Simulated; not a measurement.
BGeCN (model structure, started from the AlSiCN type, R3m, No. 160, 4 atoms in the cell), treated with G0W0@PBEsol (hard PAW, contour deformation).

The cell is the one relaxed with PBEsol. Conventional cell: a = 2.9200 Å, b = 2.9200 Å, c = 14.3439 Å, α = 90.00°, β = 90.00°, γ = 120.00°.

One run with a 8×8×8 mesh, response cutoff 100 eV and 147 empty bands, not extrapolated in mesh or basis; no spin–orbit coupling.

Highest filled and lowest empty level by k point (fractions of the reciprocal vectors of the cell (1.460 0.843 4.781) (-1.460 0.843 4.781) (0.000 -1.686 4.781) Å; eV from the valence maximum of each method):

```
k                   PBEsol filled  PBEsol empty  QP filled  QP empty
------------------  -------------  ------------  ---------  --------
0 0 0                        0.00          1.28       0.00      2.52
0 0 0.25                    -1.57          2.97      -1.67      4.15
0 0.25 -0.5                 -3.13          2.81          ?         ?
0 0.25 -0.375               -3.31          2.99      -3.43      4.09
0.125 0.125 -0.375          -2.52          2.11      -2.67      3.14
0.125 0.25 -0.5             -2.70          2.66      -2.85      3.74
0.125 0.25 -0.375           -3.14          2.35      -3.29      3.39
0.125 0.375 -0.125          -2.64          3.42          ?         ?
```

Task: Estimate the withheld levels to about 0.1 eV.

Result: 
- 0 0.25 -0.5, QP filled: -3.24
- 0 0.25 -0.5, QP empty: 3.89
- 0.125 0.375 -0.125, QP filled: -2.72
- 0.125 0.375 -0.125, QP empty: 4.56

Note: filled d or f shells below the valence bands can shift G0W0 gaps through exchange with them, which wasn't tested here; the relaxation could raise the start's symmetry but not lower it, so the cell can be a saddle point; the run passed through a metallic state, so it can have ended on another state than the lowest.

A model structure was made by putting elements into a prototype or built by hand; it is no filed structure, need not be a known phase, and can be a saddle point held by its symmetry.

The program is a code for electronic structure.
